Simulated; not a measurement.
Base system: K$_{2}$Sn$_{2}$O$_{3}$ (space group R-3m, No. 166; a = 6.022 Å, c = 14.089 Å (hexagonal axes)). Axes: x lies along a and z along c of the hexagonal cell.

It is then changed as follows: uniaxial stress, 5 GPa compression along z; all other stress components relax to zero.

Levels (PAW): PBEsol (420 eV, scalar-relativistic without spin-orbit coupling); r2SCAN (500 eV, scalar-relativistic without spin-orbit coupling).

The geometry is relaxed with PBEsol.

| Item | Result |
|---|---|
| PBEsol band gap | 0.77 eV |
| PBEsol width of the top valence band | 1.87 eV |
| PBEsol pressure | 1.66 GPa |

With r2SCAN at the same geometry, the band gap grows by 0.331 eV (0.77 eV → 1.11 eV); the width of the top valence band increases by 0.057 eV, from 1.87 eV to 1.92 eV; the pressure goes up by 0.16 GPa (1.66 GPa → 1.82 GPa).

Single points use the geometry relaxed with PBEsol. Their cutoffs differ, which shifts pressures a little. Load acts through the strain it causes; cell and atoms are relaxed under it. Stability under load was not tested beyond the relaxation.
